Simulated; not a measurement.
Effect of isotropic strain −3.57 % on P

Base system: P in the black-P type structure (space group Cmce, No. 64; a = 3.350 Å, b = 9.898 Å, c = 3.827 Å; layered, stacked along the Cartesian y axis).

Now apply this change: every lattice vector is shortened by 3.57 %; the atoms relax in the strained cell.

The values are results of PBEsol-D3(BJ) (PAW, without spin-orbit coupling), not measurements. Settings: 15×15×12 k-points, 0.05 eV Fermi–Dirac smearing.

```csv
quantity,base,changed,shift
volume per atom,15.86 Å³,14.22 Å³,-1.64 Å³
space group,Cmce (No. 64),Cmce (No. 64),–
energy relative to the base (free energy F),0 meV/atom,+33 meV/atom,+33 meV/atom
"pressure (mean of the normal stresses, compression positive)",0.0 GPa,6.8 GPa,+6.8 GPa
band gap,zero,zero,–
```

Final structure:

```
P
1.0
    1.61516    -4.77241     0.00000
    1.61516     4.77241     0.00000
    0.00000     0.00000     3.69007
P
4
Direct
  0.88443   0.11557   0.04430
  0.11557   0.88443   0.95570
  0.38443   0.61557   0.45570
  0.61557   0.38443   0.54430
```

Whether these cells are dynamically stable was not tested.
